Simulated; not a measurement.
Start of a relaxation of (BeTe)4/(MgS)4 zinc blende (110) superlattice on Si (MgS held in this type, which need not be the stable form):

```
CELL_PARAMETERS angstrom
      3.86904     0.00000     0.00000
      0.00000     5.46735     0.00000
      0.00000     0.00000    16.48622
ATOMIC_POSITIONS crystal
  Be 0.00000 0.00000 0.00000
  Te 0.50000 0.25000 0.00000
  Be 0.50000 0.50000 0.12427
  Te 0.00000 0.75000 0.12427
  Be 0.00000 0.00000 0.24854
  Te 0.50000 0.25000 0.24854
  Be 0.50000 0.50000 0.37281
  Te 0.00000 0.75000 0.37281
  Mg 0.00000 0.00000 0.49781
  S  0.50000 0.25000 0.49781
  Mg 0.50000 0.50000 0.62354
  S  0.00000 0.75000 0.62354
  Mg 0.00000 0.00000 0.74927
  S  0.50000 0.25000 0.74927
  Mg 0.50000 0.50000 0.87500
  S  0.00000 0.75000 0.87500
```

These are PBE (plane waves to 420 eV, PAW) values and carry that method's errors. Spin–orbit coupling is left out. Its k-point mesh 6×5×2, Fermi–Dirac width 0.01 eV.

Held fixed: cell quantities a, b, angles; free forces relaxed under 0.02 eV/Å.

Problem. What does it relax into, and how much energy is released?

Solution. The energy falls by 1.255 eV, and the end has space group Pmn2_1, which the start had and the run cannot lower.

```
CELL_PARAMETERS angstrom
      3.86904     0.00000     0.00000
      0.00000     5.46735     0.00000
      0.00000     0.00000    16.49156
ATOMIC_POSITIONS crystal
  Be 0.00000 0.96152 0.99440
  Te 0.50000 0.21878 0.00581
  Be 0.50000 0.46231 0.12847
  Te 0.00000 0.71903 0.12116
  Be 0.00000 0.96231 0.24434
  Te 0.50000 0.21903 0.25165
  Be 0.50000 0.46152 0.37841
  Te 0.00000 0.71878 0.36700
  Mg 0.00000 0.02497 0.49948
  S  0.50000 0.29034 0.49251
  Mg 0.50000 0.52888 0.61963
  S  0.00000 0.79417 0.62628
  Mg 0.00000 0.02888 0.75319
  S  0.50000 0.29417 0.74653
  Mg 0.50000 0.52497 0.87333
  S  0.00000 0.79034 0.88030
```
